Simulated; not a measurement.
Lowest of 39 computed structures of the (115) face of germanium against the chemical potentials of H and Cl, with its surface energy in J/m². Each slab's bottom is built like the top and closed by H; its share is half the symmetric H-closed slab's excess energy. Atoms count from the bulk crystal, ½ H2 and ½ Cl2 at 0 K; no zero-point or thermal terms; pairings within the small cells named, not the largest reconstructions. Small differences also carry the error of unlike k-meshes. Structures: A: 2 pairs of surface atoms bonded, no caps; B: 2 pairs of surface atoms bonded, Cl on both atoms of one pair (paired Ge at depth 1.1 Å) alone; C: 2 pairs of surface atoms bonded, Cl on every dangling bond; D: 2 pairs of surface atoms bonded, H on every dangling bond; E: 2 pairs of surface atoms bonded, Cl on a one-bond Ge at depth 0.8 Å, H on the other 5 dangling bonds.

These are PBE (plane waves to 420 eV, PAW) values and carry that method's errors.

| Δμ(H) (eV) | Δμ(Cl) = -2.6 eV | Δμ(Cl) = -2.2 eV | Δμ(Cl) = -1.9 eV | Δμ(Cl) = -1.6 eV | Δμ(Cl) = -1.3 eV |
|---|---|---|---|---|---|
| -1.6 | A 0.86 | A 0.86 | B 0.84 | C 0.63 | C 0.30 |
| -1.3 | A 0.86 | A 0.86 | B 0.84 | ___ | C 0.30 |
| -1.0 | A 0.86 | A 0.86 | B 0.84 | C 0.63 | ___ |
| -0.7 | A 0.86 | A 0.86 | B 0.84 | C 0.63 | ___ |
| -0.4 | D 0.84 | D 0.84 | ___ | C 0.63 | C 0.30 |

Task: Some entries are withheld; supply them.

Result: 
- -1.3, Δμ(Cl) = -1.6 eV: C 0.63
- -1.0, Δμ(Cl) = -1.3 eV: C 0.30
- -0.7, Δμ(Cl) = -1.3 eV: C 0.30
- -0.4, Δμ(Cl) = -1.9 eV: E 0.83
